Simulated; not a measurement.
## How far PBE and PBEsol part for PtGe, Pt → W

Consider PtGe (space group Pnma, No. 62; a = 5.8190 Å, b = 3.7573 Å, c = 6.1752 Å).

(Cell as relaxed with PBE.)

Levels (PAW, earlier PAW set): PBE (420 eV, no SOC); PBEsol (420 eV, no SOC).

Each level relaxes its own structure.

```json
[
 {"base": "volume per atom", "PBE": "16.88 Å³", "PBEsol": "16.17 Å³"},
 {"base": "band gap", "PBE": "zero", "PBEsol": "zero"}
]
```

Perturbation: every Pt is replaced by W, then cell and atoms are relaxed.

```json
[
 {"quantity": "shortest interatomic distance", "PBE": "2.559 Å", "PBEsol": "2.535 Å"},
 {"quantity": "band gap", "PBE": "zero", "PBEsol": "zero"}
]
```

PBE's shortest interatomic distance lies 0.024 Å above PBEsol's (0.9 %); the two agree on the band gap. Neither level is exact; PBEsol is the comparison here, not a measurement.

No phonon test of stability was made. As relaxed here, WGe is a hypothetical phase, not in the database extracts checked. The final runs are not spin-polarised. WGe changed shape or symmetry markedly on relaxing and may have left the parent's structure type.
